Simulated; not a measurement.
Cost and result by functional for the adsorption energy of N on the 1x1 (0001) surface of epsilon TaN (cut with top plane 2 Ta), one in a 1x1 cell, started at the site 'hollow Ta', in the program (plane waves, PAW). Single points on the PBE structure, on one kind of machine; costs are rough ratios of the slab run's core time (references not counted) to the cheapest single point. r2SCAN's cost holds its higher cutoff (500 against 420 eV). Differences are taken against r2SCAN for comparison alone: no measured value is at hand, so the table doesn't rank accuracy.

Host crystal: epsilon TaN, a metal or without a clear band gap (PBE).

Set-up: 21 atoms, 8.7 Å thick at the start under the adsorbate (thin: gaps and levels are the slab's own); mesh 6x6x1; 0.1 eV smearing; dipole correction on; 8 atoms held, the rest relaxed; symmetry of the start imposed; no spin, no spin-orbit, no U, no dispersion correction. At the end it is bonded to 2 Ta. In PBE it is, or lies within 0.03 eV of, the lowest of the starts that converged. These notes are the PBE run's. Adsorption energies are against ½ N2(g). A negative adsorption energy means that the adsorbate is more stable on the surface than in its reference.

```json
[
 {"functional": "RPBE", "relative cost": "1", "adsorption energy (eV)": "-2.20", "less r2SCAN (eV)": "0.45"},
 {"functional": "r2SCAN", "relative cost": "2", "adsorption energy (eV)": "-2.65", "less r2SCAN (eV)": "0.00"},
 {"functional": "PBE (the relaxed run's value)", "relative cost": "–", "adsorption energy (eV)": "-2.38", "less r2SCAN (eV)": "0.27"}
]
```

The values span 0.45 eV, while the single points' costs differ by a factor of roughly 2. Differences are of unrounded values.

The program is a code for electronic structure.
